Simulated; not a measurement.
# Short convergence ladders for VRu (P4mm, 2 atoms in the cell)

```
CELL_PARAMETERS angstrom
      3.01184     0.00000     0.00000
      0.00000     3.01184     0.00000
      0.00000     0.00000     3.01184
ATOMIC_POSITIONS crystal
  V  0.50000 0.50000 0.51660
  Ru 0.00000 0.00000 0.00000
```
Moments meant for the start (each program seeds them in its own way; μB, in the order of the atoms V Ru): 2.0 0.0.

Base method: LDA (PW92), default PAW files made with PBE (plane waves).

Base settings: basis.ecutwfc = 420 eV; kpoints.mp_grid.grid = 11 11 11; hamiltonian.xc = lda; hamiltonian.pseudopotentials = {kind: paw} (the program's default PAW files); magnetization.spin_polarized = true; scf.occupations.method = gaussian; scf.occupations.width = 0.1 eV.

The count of work is k-points × plane waves × bands × iterations; it is no time. Core times come from one kind of shared machine, to one figure; runs under 30 s give none.

**The k-point mesh**

The second cell is the first with its lattice scaled by 0.98.

Only quantities that move along the ladder and can be compared are tabulated.

The magnetic state is not the same in all runs (site moments differ, or a search went on to a lower state), so steps between rows are not convergence errors alone.

```tsv
kpoints.mp_grid.grid	free energy less the last step's (meV/atom)	energy of the compressed cell less the first (meV/atom)	pressure (GPa)	largest difference of a force vector from the last step's (eV/Å)	net moment (μB/atom)	count of work / last	core time / last (rough)
2 2 2	970.25	-19.94	-9.92	0.549	0.452	0.014	–
3 3 3	-127.03	-43.50	-16.00	0.146	0.274	0.0086	–
4 4 4	35.49	-45.62	-16.06	0.000	0.209	0.035	–
5 5 5	-12.43	-42.96	-15.84	0.187	0.000	0.097	–
6 6 6	-0.59	-45.51	-16.26	0.113	0.000	0.24	–
8 8 8	2.83	-44.41	-16.04	0.005	0.000	0.35	–
10 10 10	0.75	-44.83	-16.12	0.041	0.000	0.66	0.6
11 11 11	-0.33	-44.32	-16.03	0.021	0.000	0.82	1
12 12 12	0.00	-44.79	-16.12	0.000	0.000	1.0	1
```

Coarsest kpoints.mp_grid.grid that holds the energy of the compressed cell less the first within 1 meV/atom of the last step, with all finer ones: 6 6 6, at 0.24 of the last step's count of work; the step before is off by 1.8 meV/atom.

Coarsest kpoints.mp_grid.grid that holds the pressure within 0.5 GPa of the last step, with all finer ones: 3 3 3, at 0.0086 of the last step's count of work; the step before is off by 6.2 GPa.

Coarsest kpoints.mp_grid.grid that holds the forces within 0.02 eV/Å: not settled: the last two steps still differ by 0.021 eV/Å, over half the tolerance, so the ladder does not show it.

The energy difference between the two cells stays within 1 meV/atom of the last step's from 6 6 6 on, the total only from 10 10 10 on: much of the error is common to both cells and cancels.

**The k-point mesh at a smearing width of 0.05 eV**

In this ladder: scf.occupations.width = 0.05 eV.

The second cell is the first with its lattice scaled by 0.98.

Only quantities that move along the ladder and can be compared are tabulated.

At this width the net moment ends at 0.12 μB/atom on the 14 14 14 mesh, against 0.00 in the base run on 11 11 11. It depends on the mesh as well as on the smearing (0.00 at 8 8 8 with either width), so the magnetic state is not settled and steps between rows are not mesh errors alone.

```tsv
kpoints.mp_grid.grid	free energy less the last step's (meV/atom)	energy of the compressed cell less the first (meV/atom)	pressure (GPa)	largest difference of a force vector from the last step's (eV/Å)	net moment (μB/atom)	count of work / last
4 4 4	35.85	-45.72	-16.06	0.029	0.251	0.067
5 5 5	-13.03	-43.07	-15.86	0.188	0.065	0.067
6 6 6	-1.16	-45.53	-16.27	0.126	0.132	0.13
8 8 8	2.63	-44.44	-16.07	0.011	0.000	0.88
10 10 10	0.74	-45.02	-16.15	0.048	0.060	1.4
14 14 14	0.00	-45.00	-16.08	0.000	0.122	1.0
```

Coarsest kpoints.mp_grid.grid that holds the net moment within 0.05 μB/atom: not settled: the last two steps still differ by 0.062 μB/atom, over half the tolerance, so the ladder does not show it.

The energy difference between the two cells stays within 1 meV/atom of the last step's from 6 6 6 on, the total only from 10 10 10 on: much of the error is common to both cells and cancels.

**The SCF threshold**

The mesh stays at the base's, so the ladder's end is converged at best in this setting alone.

Only quantities that move along the ladder and can be compared are tabulated.

| scf.convergence.dr2_threshold | net moment (μB/atom) | count of work / last | core time / last (rough) |
|---|---|---|---|
| 0.1 eV | 0.047 | 0.48 | 0.6 |
| 0.001 eV | 0.000 | 0.88 | 0.9 |
| 1e-05 eV | 0.000 | 0.88 | 0.9 |
| 1e-07 eV | 0.000 | 0.86 | 1.0 |
| 1e-12 eV | 0.000 | 1.0 | 1 |

Coarsest scf.convergence.dr2_threshold that holds the net moment within 0.01 μB/atom of the last step, with all finer ones: 0.001 eV; the step before is off by 0.047 μB/atom.

On the base run: the starting cell comes from a database of computed structures (which also holds hypothetical and non-ambient phases and stackings), without a prior relaxation at this level. Its lattice was rescaled by up to half a per cent. One atom was moved a little off its site on purpose. The starting moments vanished: the run ended non-magnetic, which need not be the lowest state. The program warned that a starting moment was not kept. In the base run, with a pressure of about -16 GPa the cell is away from its equilibrium volume at this level. The program's pressure includes its estimate of the finite-basis (Pulay) stress.

Keys are those of the program.
